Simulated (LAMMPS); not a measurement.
MD of NiAl (CsCl type) at zero pressure, 1024 atoms, as a liquid; each row is its own run.

Level of theory: classical MD, pair style meam, file MoCoNiVFeAlCr_2nn.meam (LAMMPS).

| T (K) | D(Ni) (cm²/s) |
|---|---|
| 1330 | 5.27e-6 |
| 1520 | 1.30e-5 |
| 1710 | 2.53e-5 |
| 1900 | 3.94e-5 |
| 2090 | 5.68e-5 |
| 2470 | 0.000107 |
| 2660 | 0.000118 |
| 3040 | 0.000166 |

Question: Fit an Arrhenius law, ln y = a + b / x, to these rows (x is the first column, y the second) and predict the run at x = 2380.

Answer: Least squares gives a = -5.9303 and b = -8117. The slope times kB gives an activation energy of 0.70 eV. At x = 2380 the fit predicts 8.78e-5 cm²/s. The run itself gave (8.5 ± 0.4) × 10^-5 cm²/s, so the fit is 2.9 % high, within the run's error.

Caution (rows 1330; 1520; 1710; 1900): this liquid lies under the melting point of about 2110 K that MEAM MoCoNiVFeAlCr_2nn.meam gives, so it is undercooled. The row at 2090 K lies just under that melting point.

Errors of D are the spread over four groups of atoms in one short run; a floor of about 5 %, a picked value, is safer.
